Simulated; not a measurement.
**Step by step: energy of one form of As over another**

We look at the energy of one form of As over another. The value is E(A) − E(B), in meV per atom.

A: As (F-43m), 4 atoms in the cell; this is a structure built by hand that this text hasn't matched to a measured one.
```
CELL_PARAMETERS angstrom
      0.00000     4.13774     4.13774
      4.13774     0.00000     4.13774
      4.13774     4.13774     0.00000
ATOMIC_POSITIONS crystal
  As 0.10515 0.10515 0.10515
  As 0.10515 0.68454 0.10515
  As 0.10515 0.10515 0.68454
  As 0.68454 0.10515 0.10515
```

B: As (R-3m), 2 atoms in the cell.
```
CELL_PARAMETERS angstrom
     -1.89212     3.27725     0.00000
     -3.78424     0.00000     0.00000
     -1.89212     1.09242     3.36737
ATOMIC_POSITIONS crystal
  As 0.76965 0.76965 0.69104
  As 0.23035 0.23035 0.30896
```

The program with PAW potentials; structures come from PBE+D3(BJ) relaxations, nuclei static, no net charge. The program runs with its PAW set soft_1. Other levels take these structures, unless marked own geometry. The lattices are those relaxed with PBE+D3(BJ), so at other levels the solids can be strained, which adds to the spread. Space groups of crystals are read within 0.01 Å. No phonons were computed, so the higher form may be unstable once its symmetry is let go.

Total energies of the cells in eV, at zero smearing width. They compare only within one column; the weights balance every element.

```tsv
cell	atoms	weight	r2SCAN+D4	r2SCAN+D4 (own geometry)
A: As (F-43m)	4	+1	-19457.88255	-19457.93908
B: As (R-3m)	2	−2	-9729.44313	-9729.46228
```

r2SCAN+D4: (-19457.88255) − 2 × (-9729.44313) = 1.004 eV; dividing by 4 atoms gives 251 meV/atom.

r2SCAN+D4 (own geometry): (-19457.93908) − 2 × (-9729.46228) = 0.985 eV; dividing by 4 atoms gives 246 meV/atom.

What follows from the r2SCAN+D4 value: Against the thermal energy at 300 K, k_BT = 25.9 meV, the difference of 250.9 meV per atom is 9.7 k_BT. To turn the order at 1000 K, where k_BT = 86.2 meV, the higher one would need 2.9 k_B per atom more entropy.
